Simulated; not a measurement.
# Brucite Mg(OH)2 (model structure): equilibrium volume per atom by level of theory

No measured value is used here.

Q: Put these levels in order of the equilibrium volume per atom that they give for brucite Mg(OH)2 (model structure), smallest first: HSE06, LDA, PBE, PBE-D3(BJ), r²SCAN+rVV10.

A: LDA (7.39 Å³/atom), r²SCAN+rVV10 (7.84 Å³/atom), PBE-D3(BJ) (7.97 Å³/atom), HSE06 (8.24 Å³/atom), PBE (8.52 Å³/atom)

K meshes differ between the levels. The program's density-functional and Hartree–Fock values are scalar-relativistic unless marked +SOC, with PAW data made under PBE.

A model structure was made by putting elements into a prototype or built by hand; here it ended with the formula and space group of a phase in our tables.
